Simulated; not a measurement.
Defect migration in Li2ZrO3 (C2/c): interstitial O, charge state -2. The step: a concerted move, in which O travels most; the atom moves 1.78 Å along (-0.32, 0.01, -0.27) of the unit cell; the moving atom starts with neighbours Li at 1.90, Li at 1.92; O at 2.37, O at 2.46; Zr at 2.13, Zr at 2.17, Zr at 2.43 Å and ends with Li at 1.82, Li at 1.93; O at 2.35; 2 Zr at 2.06 Å. A PBE band (plane-wave PAW, the Γ point alone, 96 host sites, 42 SCF runs with any check of the saddle's order, static, no finite-size correction) gives a forward barrier of 0.71 eV. The saddle point's order was not checked. The charge state is imposed; whether it is stable for some Fermi level was not computed. Sites that were not tried may lie lower. The start lies 0.12 eV above the lowest site run (PBE).

Single points at the band's start and saddle point can refine it. Rough cost of one point, in units of the band's mean SCF on the same machine:

```csv
Level,Cost of one point
"PBE, a 2×2×2 k-point mesh shifted by half a step",about 7
"HSE06, Γ point alone",about 20
```

Task: Which of these move the barrier by more than 0.1 eV, and how far does each move it?

Result: Not one does. PBE, a 2×2×2 k-point mesh shifted by half a step: 0.00 eV; HSE06, Γ point alone: -0.05 eV. Each functional is compared with PBE at the same k-points.

The program is an electronic-structure code.
